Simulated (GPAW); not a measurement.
A relaxation of the atoms of LiF (P1, 2 atoms in the cell) with GPAW.

Level of theory: PBE, GPAW PAW datasets PBE (gpaw-data 1.0.1) (plane waves; GPAW 25.7.0).

The change in words: atoms moved at random; convergence.density: default → 1e-05 e/electron; optimizer: default → LBFGS; fmax: default → 0.005 eV/Å. Reference geometry:
```yaml
crystal:
  lattice:
    - [0.00000, 2.05009, 2.05009]
    - [2.05009, 0.00000, 2.05009]
    - [2.05009, 2.05009, 0.00000]
  atoms:
    - { symbol: Li, position: [0.00000, 0.00000, 0.00000] }
    - { symbol: F, position: [0.50000, 0.50000, 0.50000] }
```

Reference input (self-consistent single point, DFT PBE, plane waves, GPAW PAW datasets PBE (gpaw-data 1.0.1)): mode = pw; ecut = 900 eV; xc = PBE; kpts = 9 9 9; mesh shift (steps) = 0 0 0; occupations.name = methfessel-paxton; occupations.width = 0.01 eV; occupations.order = 0; nbands = -6; convergence.bands = -4; symmetry.symmorphic = false; symmetry.tolerance = 0.0005. This run's input differs from it in these lines:

```diff
@@ -1,2 +1,3 @@
 from ase import Atoms
+from ase.optimize import LBFGS
 from ase.units import GPa
@@ -8,4 +9,4 @@
                     [2.050086, 2.050086, 0.000000]],
-              positions=[[0.000000, 0.000000, 0.000000],
-                         [2.050086, 2.050086, 2.050086]],
+              positions=[[0.018252, -0.013416, 0.002638],
+                         [2.031834, 2.063502, 2.047448]],
               pbc=True)
@@ -17,3 +18,3 @@
             nbands=-6,
-            convergence={'bands': -4},
+            convergence={'density': 1e-05, 'bands': -4},
             symmetry={'symmorphic': False, 'tolerance': 0.0005},
@@ -22,2 +23,8 @@
 atoms.calc = calc
+
+opt = LBFGS(atoms, logfile='-')
+converged = opt.run(fmax=0.005, steps=40)
+print('Relaxation converged:', converged)
+print('Cell:', atoms.cell.cellpar().round(4))
+print(atoms.get_scaled_positions().round(5))
```

The program printed (abridged):

```
     iter     time        total  log10-change:
                         energy   eigst   dens
iter:   1 --:--:--    -9.778752   +0.96
iter:   2 --:--:--    -9.724991   -0.15  -1.13
iter:   3 --:--:--    -9.576793   -0.71  -1.17
iter:   4 --:--:--    -9.586769   -1.07  -1.37
iter:   5 --:--:--    -9.589688   -2.57  -1.76
iter:   6 --:--:--    -9.591690   -2.43  -2.76
iter:   7 --:--:--    -9.589684c  -2.74  -2.29
iter:   8 --:--:--    -9.589681c  -4.43  -3.47
iter:   9 --:--:--    -9.589682c  -5.02  -3.75
iter:  10 --:--:--    -9.589680c  -5.90  -3.62
iter:  11 --:--:--    -9.589679c  -6.25  -4.08
iter:  12 --:--:--    -9.589679c  -7.09  -4.68
iter:  13 --:--:--    -9.589679c  -7.18  -4.78
iter:  14 --:--:--    -9.589679c  -7.47c -4.84
iter:  15 --:--:--    -9.589679c  -7.49c -4.92
iter:  16 --:--:--    -9.589679c  -7.84c -5.06c
Converged after 16 iterations.

Dipole moment: (-0.058490, 0.043001, -0.008434) |e|*Ang

Energy contributions relative to reference atoms: (reference = -2916.868605)

Kinetic:        +10.098427
Potential:      -10.110435
External:        +0.000000
XC:              -9.615870
Entropy (-ST):   +0.000000
Local:           +0.038199
SIC:             +0.000000
--------------------------
Free energy:     -9.589679
Extrapolated:    -9.589679

Showing only first 2 kpts
 Kpt  Band  Eigenvalues  Occupancy
  0     2     -1.01249    2.00000
  0     3     -1.01167    2.00000
  0     4      7.60023    0.00000
  0     5     22.32698    0.00000

  1     2     -1.03755    2.00000
  1     3     -1.03614    2.00000
  1     4      7.95727    0.00000
  1     5     19.55885    0.00000

Fermi level: 2.14732

Gap: 8.612 eV
Transition (v -> c):
   [... lines left out ...]
Atomic positions and initial magnetic moments
Free energy:     -9.589813
Fermi level: 2.14732
Gap: 8.612 eV
Atomic positions and initial magnetic moments
Free energy:     -9.591196
Fermi level: 2.14732
Gap: 8.615 eV
Atomic positions and initial magnetic moments
Free energy:     -9.591252
   [... lines left out ...]
Relaxation converged: True
Cell: [ 2.8993  2.8993  2.8993 60.     60.     60.    ]
[[9.9999e-01 4.0000e-05 9.9996e-01]
 [4.9995e-01 5.0004e-01 5.0004e-01]]
Energy (eV): -9.591252
Stress tensor:
     0.012402    -0.000001    -0.000001
    -0.000001     0.012402    -0.000001
    -0.000001    -0.000001     0.012402
Stress (GPa, Voigt): [ 1.987e+00  1.987e+00  1.987e+00 -2.000e-04 -2.000e-04 -2.000e-04]
```

The run converged. GPAW prints stress with tension positive. 

Summary of the result:
```
Item                                                         Result
-------------------------------------------------------  ----------
Free energy E − TS (from the program's reference atoms)  -9.5913 eV
Top of the valence band (on the code's own zero)           -1.01 eV
Gap on the k-point mesh                                     8.61 eV
Relaxation steps                                                  3
```

At such cutoffs GPAW's stress carries a finite-basis (Pulay) error, which enters relaxed cells too; its log prints stress with tension positive.

The starting cell comes from a database of computed structures (which also holds hypothetical and non-ambient phases and stackings), without a prior relaxation at this level. Its lattice was rescaled by a random factor within 2.5 % of one. For this run, on top of that: atoms moved at random.

Cost on one core of a shared machine: roughly 3 min.
